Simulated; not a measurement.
Consider ZnSe in the zinc blende structure (space group F-43m, No. 216).

```yaml
crystal:
  lattice:
    - [0.00000, 2.86650, 2.86650]
    - [2.86650, 0.00000, 2.86650]
    - [2.86650, 2.86650, 0.00000]
  atoms:
    - { symbol: Zn, position: [0.00000, 0.00000, 0.00000] }
    - { symbol: Se, position: [0.25000, 0.25000, 0.25000] }
```

Cartesian axes are those of the cell as printed.

All numbers come from PBE, without spin-orbit coupling.

Base values:

```
Quantity     Value
--------  --------
Pressure  0.00 GPa
```

Perturbation: biaxial strain +2.50 %, plane normal [001], relaxed out of plane (Cartesian); in-plane vectors clamped, the third vector and the atoms free.

Question: What happens to the hole mass?

Answer: The hole mass is 0.085 mₑ out of plane, 0.63 mₑ in plane (at Γ).

Question: How does this affect the pressure?

Answer: The pressure (mean of the normal stresses, compression positive) goes from zero to -1.14 GPa.

The levels and masses belong to the bands next to the band gap. Masses are band curvatures over ±0.01 Å⁻¹ around the edge. Whether these cells are dynamically stable was not tested.
